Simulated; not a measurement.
AlB2-type AlB2, treated with LDA (PAW).

Run with plane-wave cutoff 520 eV, 18×18×12 k mesh (along the axes of the cell as run), Fermi–Dirac smearing 0.1 eV, perturbation theory, scalar-relativistic PAW data made under PBE.

Computed at the level's own relaxed cell.

```cif
data_AlB2
_chemical_formula_sum 'Al1 B2'
_space_group_name_H-M_alt 'P6/mmm'
_space_group_IT_number 191
_space_group_name_Hall '-P 6 2'
_cell_length_a 2.97462
_cell_length_b 2.97462
_cell_length_c 3.22976
_cell_angle_alpha 90.000
_cell_angle_beta 90.000
_cell_angle_gamma 120.000
loop_
_atom_site_label
_atom_site_type_symbol
_atom_site_symmetry_multiplicity
_atom_site_Wyckoff_symbol
_atom_site_fract_x
_atom_site_fract_y
_atom_site_fract_z
_atom_site_occupancy
Al1 Al 1 a 0.00000 0.00000 0.00000 1
B1 B 2 d 0.33333 0.66667 0.50000 1
```

Harmonic phonon frequencies (cm⁻¹; i marks an imaginary mode):

```tsv
q point	frequencies
Γ	0 0 0 302 302 432 515 996 996
M	214 215 345 371 401 475 832 843 920
K	264 299 299 412 412 670 753 753 937
A	177 177 196 196 437 465 541 1019 1019
L	244 276 311 358 493 500 832 833 930
H	266 266 304 501 501 677 726 726 959
```

No imaginary mode appears at these points.

The program is a code for electronic structure.
